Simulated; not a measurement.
Consider the following.

End structure of the (10-12) surface of bulk hexagonal BN (AA') in its 1x1 cell (cut with top plane B + N, bottom plane B + N), outermost plane spacing 0.61 Å in the ideal cut (in the relaxation 2 B–N bonds formed; 2 B–N bonds broke; BN came loose; BN came loose):

```xyz
28
Lattice="2.5065 0.0000 0.0000 0.0000 7.9174 0.0000 0.0000 0.0000 27.5000" Properties=species:S:1:pos:R:3 pbc="T T T"
B      1.2532    -0.5400     6.9105
N      0.0000     4.5543     8.8990
B      1.2532     3.8563     8.6593
N      0.0000    -0.4655     6.9250
B      0.0000     5.3077    10.1369
N      1.2532     2.4116     8.5553
B      0.0000     1.8423     9.0211
N      1.2532     5.5681    10.8193
B      1.2532     5.6513    12.2638
N      0.0000     0.9809    10.1860
B      1.2532     0.8352    10.8987
N      0.0000     5.6424    12.9896
B      0.0000     5.6324    14.4359
N      1.2532     0.6948    12.3390
B      0.0000     0.6807    13.0641
N      1.2532     5.6183    15.1609
B      1.2532     5.4779    16.6012
N      0.0000     0.6707    14.5103
B      1.2532     8.5792    15.2361
N      0.0000     5.3321    17.3140
B      0.0000     4.4708    18.4788
N      1.2532     8.6624    16.6806
B      0.0000     8.9228    17.3631
N      1.2532     3.9015    18.9446
B      1.2532     2.4568    18.8407
N      0.0000     6.7774    20.5750
B      1.2532     6.8518    20.5899
N      0.0000     1.7587    18.6010
```

Model: 28-atom slab, B14N14, 11.5 Å thick at the start, 10x4x1 mesh, Fermi-Dirac 0.025 eV, dipole correction, all atoms relaxed; held to the start's symmetry, so lower structures may exist; no spin, no spin-orbit, no U.

Task: What is the computed gap of the slab on its k-mesh (unnamed code with PBE with D3(BJ) dispersion)?

Result: 3.69 eV

Task: What surface energy (mean of both faces) does PBE with D3(BJ) dispersion give?

Result: 2.90 J/m^2

Task: What is the computed highest filled level below the top vacuum level (PBE with D3(BJ) dispersion)?

Result: 5.99 eV

Task: Predict the ionisation potential (bulk valence edge below the top vacuum level) from PBE with D3(BJ) dispersion.

Result: 5.29 eV
